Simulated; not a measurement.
```xyz
24
Lattice="4.3595 0.0000 0.0000 0.0000 4.3595 0.0000 0.0000 0.0000 37.5675" Properties=species:S:1:pos:R:3 pbc="T T T"
Al     0.0000     0.0000    -0.0106
Sb     2.1798     0.0000     1.5598
Al     2.1798     2.1798     3.1292
Sb     0.0000     2.1798     4.6986
Al     0.0000     0.0000     6.2679
Sb     2.1798     0.0000     7.8372
Al     2.1798     2.1798     9.4065
Sb     0.0000     2.1798    10.9757
Al     0.0000     0.0000    12.5451
Sb     2.1798     0.0000    14.1145
Al     2.1798     2.1798    15.6850
Sb     0.0000     2.1798    17.2510
Ga     0.0000     0.0000    18.8164
Sb     2.1798     0.0000    20.3762
Ga     2.1798     2.1798    21.9370
Sb     0.0000     2.1798    23.4983
Ga     0.0000     0.0000    25.0596
Sb     2.1798     0.0000    26.6209
Ga     2.1798     2.1798    28.1822
Sb     0.0000     2.1798    29.7436
Ga     0.0000     0.0000    31.3049
Sb     2.1798     0.0000    32.8656
Ga     2.1798     2.1798    34.4254
Sb     0.0000     2.1798    35.9908
```

These are PBE (plane waves to 420 eV, PAW) values and carry that method's errors. Spin–orbit coupling is left out; with elements this heavy it can move edges by tenths of an eV. Its k-point mesh 7×7×1, Fermi–Dirac width 0.01 eV.

This cell holds two materials in layers. Name them, and give its gap.

A (001) superlattice of 6 double layers of AlSb and 6 of GaSb (both in the zinc blende type), in-plane lattice that of AlSb strained by -1 %; the cell holds Al6Sb12Ga6.
| Quantity | Result |
|---|---|
| strain of bulk AlSb held on this lattice, in plane and along the normal | -0.96 %, then +0.84 % |
| strain of bulk GaSb held on this lattice, in plane and along the normal | -0.80 %, then +0.62 % |
| PBE gap of the superlattice over the mesh and listed points off it | 0.36 eV |
